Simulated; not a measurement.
Al on the 1x1 (101) surface of tetragonal HfO2 (a metastable polymorph) (cut with top plane O), one in a 2x1 cell, started at the site 'hollow Hf-Hf-O-O-O over O at depth 1.8 Å'

Host crystal: tetragonal HfO2, with a band gap (PBE, scalar-relativistic without spin-orbit coupling).

These are PBE (plane waves to 420 eV, PAW) values and carry that method's errors.

Set-up: 37 atoms, 7.6 Å thick at the start under the adsorbate (thin: gaps and levels are the slab's own); mesh 3x3x1; 0.01 eV smearing; dipole correction on; 16 atoms held, the rest relaxed; symmetry of the start imposed; spin-polarised, ending with about 1.0 μB a cell; orders that need a larger cell were not tried, no spin-orbit, no U, no dispersion correction. At the end its nearest neighbours are two O atoms, with an Hf atom farther off. In PBE this state lies 0.59 eV over the lowest of the starts that converged ('top O').

```yaml
adsorption energy against an atom of fcc Al: 2.09 eV
change_of_the_step_from_the_bottom_to_the_top_vacuum_level_against_the_clean_slab: 0.62 eV
energy_released_by_relaxation: 1.08 eV
height of the binding atom over the mean of the host atoms within 0.3 Å of the top one: 1.596 Å
magnetic_moment_of_the_cell: 1.00 μB
nearest_host_atoms_of_the_binding_atom: O at 2.22 Å, O at 2.22 Å, Hf at 2.82 Å
largest_move_of_a_host_atom: 0.45 Å
note: in the relaxation the adsorbate left its starting site by 0.7 Å
```

A negative adsorption energy means that the adsorbate is more stable on the surface than in its reference.
